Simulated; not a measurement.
A 95-atom cell of Zn vacancy + In on the Zn site in wurtzite ZnO, charge 0, off equilibrium (a step of a relaxation). Method: PBE, PAW (plane waves to 420 eV). 2×2×2 shifted k-points, spin-polarised from a moment of 1 μB. The relaxation began from the geometry relaxed at the charge before, with small random moves.

```
95
Lattice="9.838 0.000 0.000 0.000 11.360 0.000 0.000 0.000 10.588" Properties=species:S:1:pos:R:3 pbc="T T T"
Zn    -0.036     3.744     2.603
Zn     1.642     0.954     2.673
In     1.572     4.650     5.299
O     -0.006     1.853     1.875
O     -0.149     3.941     4.516
O      1.801     0.889     4.601
O      1.676     4.718     2.023
Zn     0.007     1.872    10.468
Zn    -0.079     3.778     7.995
Zn     1.603     0.949     7.847
Zn     1.637     4.739    10.610
O      0.014     1.891     7.565
O      0.001     3.829     9.990
O      1.676     0.925     9.930
O      1.639     4.712     7.355
Zn    -0.036     7.611     5.295
Zn    -0.002     9.481     2.640
Zn     1.633     6.650     2.611
Zn     1.618    10.473     5.260
O     -0.013     7.574     2.007
O      0.001     9.457     4.638
O      1.676     6.662     4.669
O      1.632    10.404     1.980
Zn    -0.011     7.584    10.594
Zn     0.003     9.483     7.920
Zn     1.643     6.673     7.985
Zn     1.645    10.414    10.573
O      0.008     7.574     7.294
O      0.005     9.461     9.929
O      1.643     6.637     9.980
O      1.646    10.397     7.281
Zn     3.300     1.835     5.292
Zn     3.286     3.756     2.608
Zn     4.939     0.958     2.654
Zn     4.957     4.735     5.304
O      3.293     1.883     1.978
O      3.354     3.771     4.593
O      4.960     0.952     4.645
O      4.922     4.753     2.006
Zn     3.281     1.862    10.578
Zn     3.298     3.724     8.002
Zn     4.941     0.943     7.914
Zn     4.934     4.735    10.586
O      3.292     1.873     7.272
O      3.282     3.788     9.972
O      4.922     0.941     9.917
O      4.911     4.739     7.304
Zn     3.305     7.615     5.308
Zn     3.274     9.505     2.651
Zn     4.916     6.638     2.654
Zn     4.939    10.429     5.258
O      3.283     7.586     2.016
O      3.296     9.468     4.649
O      4.899     6.616     4.660
O      4.920    10.420     1.994
Zn     3.284     7.592    10.597
Zn     3.283     9.491     7.930
Zn     4.919     6.630     7.948
Zn     4.926    10.419    10.582
O      3.283     7.568     7.309
O      3.291     9.461     9.928
O      4.923     6.629     9.952
O      4.922    10.409     7.282
Zn     6.644     1.872     5.267
Zn     6.562     3.771     2.640
Zn     8.238     0.956     2.659
Zn     8.121     4.730     5.316
O      6.556     1.903     1.964
O      6.534     3.784     4.633
O      8.061     0.878     4.534
O      8.161     4.748     1.978
Zn     6.565     1.885    10.567
Zn     6.562     3.771     7.929
Zn     8.235     0.955     7.863
Zn     8.173     4.752    10.577
O      6.555     1.907     7.279
O      6.555     3.796     9.927
O      8.172     0.932     9.914
O      8.216     4.778     7.313
Zn     6.540     7.581     5.291
Zn     6.574     9.488     2.657
Zn     8.194     6.624     2.657
Zn     8.210    10.454     5.261
O      6.554     7.576     2.011
O      6.554     9.438     4.644
O      8.175     6.650     4.666
O      8.200    10.393     1.964
Zn     6.558     7.589    10.601
Zn     6.559     9.484     7.925
Zn     8.185     6.644     7.937
Zn     8.195    10.420    10.558
O      6.543     7.578     7.300
O      6.552     9.460     9.934
O      8.188     6.643     9.937
O      8.191    10.394     7.282
```

Question: Which atoms (counted from 1) feel the largest forces, and how much energy is released by the end of this relaxation?

Answer: 
| atom | Fx | Fy | Fz | size (eV/Å) |
|---|---|---|---|---|
| O12 | -0.23 | 0.59 | -0.16 | 0.66 |
| O4 | 0.20 | 0.16 | 0.55 | 0.60 |
| O70 | 0.18 | -0.40 | 0.35 | 0.56 |
| Zn66 | 0.04 | 0.04 | -0.56 | 0.56 |
| Zn10 | 0.41 | -0.22 | 0.30 | 0.55 |
| O37 | -0.25 | -0.21 | 0.44 | 0.55 |
Relaxation lowers the energy by 0.18 eV.
